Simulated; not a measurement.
System: cubic perovskite CsPbI3 (cubic high-temperature phase). Method: r²SCAN-D4 (PAW).

Input:

Input:
```yaml
crystal:
  lattice:
    - [6.1785656597, 0.0, 0.0]
    - [0.0, 6.1785656597, 0.0]
    - [0.0, 0.0, 6.1785656597]
  atoms:
    - { symbol: Cs, position: [0.0, 0.0, 0.0] }
    - { symbol: Pb, position: [0.5, 0.5, 0.5] }
    - { symbol: I, position: [0.5, 0.0, 0.5] }
    - { symbol: I, position: [0.0, 0.5, 0.5] }
    - { symbol: I, position: [0.5, 0.5, 0.0] }
basis:
  ecutwfc: 560
  ecutrho_ratio: 4
  xc_grid: 3
kpoints:
  mp_grid: { grid: [6, 6, 6] }
hamiltonian:
  xc: r2scan
  dispersion: d4
  pseudopotentials: { kind: paw }
scf:
  occupations: { method: fermi_dirac, width: 0.01 }
  convergence: { dr2_threshold: 0.0000000005 }
output:
  forces: true
  stress: true
  eigenvalues: true
```

Question: How many irreducible k-points, plane waves at Γ does the program set up, and what pressure does the run end with?

Answer: 20 irreducible k-points, 7123 plane waves at Γ; P = 1.24 GPa, so the cell is compressed on average and its volume would grow at this level.

Excerpt of the program's output:

```
Crystal: 5 atoms, lattice volume = 235.865 Å³
Basis set: ecut = 560 eV, 7123 PW (Γ), exchange–correlation on 144×144×144 points (27 copies of the dense FFT grid, shifted against one another)
Bands: 45, of which v1, the nominal top of the filled ones, is band 37 counted from 1 (36 counted from 0)
Symmetry: 48 space group operations
Space group: Pm-3m (ITA 221), of the structure as read, at distance tolerance 6.2e-5 Å
k-points: 20 of 216
Functional: x = r2scan, c = r2scan; τ floored in thin density (d = 2e-4 eV/Å³)
SCF iter   1: F=—  HF=-40197.040779 eV  |F-HF|=—  |Δ(HF+E_count)|=         —  Δρ=3.21e-3  dr2=2.03e-2  dr2_τ=2.44e-3
SCF iter   2: F=—  HF=-40197.056461 eV  |F-HF|=—  |Δ(HF+E_count)|=   1.57e-2  Δρ=1.38e-3  dr2=4.19e-3  dr2_τ=1.55e-4
  ...
SCF iter   7: F=—  HF=-40197.056245 eV  |F-HF|=—  |Δ(HF+E_count)|=   6.74e-8  Δρ=8.14e-7  dr2=2.13e-9  dr2_τ=3.78e-11
SCF iter   8: F=-40197.056245 eV  HF=-40197.056245 eV  |F-HF|=2.91e-11  |Δ(HF+E_count)|=   2.37e-9  Δρ=2.20e-7  dr2=1.48e-10  dr2_τ=3.27e-12
SCF 1 converged in 8 iterations: F = -40197.056245 eV  dr2 = 1.48e-10
SCF converged after 8 iterations
Free energy (F): -40197.056245 eV
Internal energy: -40197.056245 eV  (E = F + TS)
E sigma→0 (E₀):  -40197.056245 eV
Fermi energy:    5.591906 eV
--- Forces (eV/Å), atoms counted from 1 ---
  atom   1  Cs     0.00000000     0.00000000    -0.00000000
  atom   2  Pb     0.00000000     0.00000000    -0.00000000
  atom   3  I     -0.00000000    -0.00000000     0.00000000
  atom   4  I      0.00000000    -0.00000000     0.00000000
  atom   5  I      0.00000000    -0.00000000     0.00000000
--- Stress (GPa, compression-positive) ---
        1.244248       0.000000       0.000000
        0.000000       1.244248       0.000000
        0.000000       0.000000       1.244248
  P = ⅓ Tr σ = 1.2442 GPa (12.442 kbar)
```

The cell is one volume of an energy–volume scan, off the minimum.

The PAW data were made under PBE.

Note: held by symmetry at 0 K, a high-temperature phase can be a saddle point.

Cost on a shared machine: about 19 core-seconds (a rough figure).
